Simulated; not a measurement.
```xyz
30
Lattice="4.0469 0.0000 0.0000 -2.0235 3.5048 0.0000 0.0000 0.0000 49.6861" Properties=species:S:1:pos:R:3 pbc="T T T"
Al     0.0000     0.0000     0.0013
As     0.0000     0.0000     2.4894
Al     0.0000     4.6730     3.3158
As     0.0000     4.6730     5.7956
Al     0.0000     2.3365     6.6229
As     0.0000     2.3365     9.1027
Al     0.0000     0.0000     9.9367
As     0.0000     0.0000    12.4248
Al     0.0000     2.3365    13.2508
As     0.0000     2.3365    15.7297
Al     0.0000     4.6730    16.5633
As     0.0000     4.6730    19.0514
Al     0.0000     2.3365    19.8778
As     0.0000     2.3365    22.3576
Al     0.0000     0.0000    23.1850
As     0.0000     0.0000    25.6647
Al     0.0000     4.6730    26.4987
As     0.0000     4.6730    28.9869
Al     0.0000     0.0000    29.8128
As     0.0000     0.0000    32.2917
Al     0.0000     2.3365    33.1253
As     0.0000     2.3365    35.6134
Al     0.0000     0.0000    36.4398
As     0.0000     0.0000    38.9196
Al     0.0000     4.6730    39.7470
As     0.0000     4.6730    42.2267
Al     0.0000     2.3365    43.0607
As     0.0000     2.3365    45.5489
Al     0.0000     4.6730    46.3748
As     0.0000     4.6730    48.8537
```

Computed with PBE (plane waves to 420 eV, PAW). Spin–orbit coupling is left out; PBE gaps are too small against experiment. Its k-point mesh 9×9×1, Fermi–Dirac width 0.01 eV.

Problem. Which polytype is this, and how does it compare with the cubic form?

Solution. AlAs 15R (hcchc), stacking ACBABCBACABACBC, hexagonality 40 %, space group R3m (a stacking that need not occur in nature); +1.9 meV/atom against 3C, layer spacing over a = 0.8185 (ideal 0.8165).
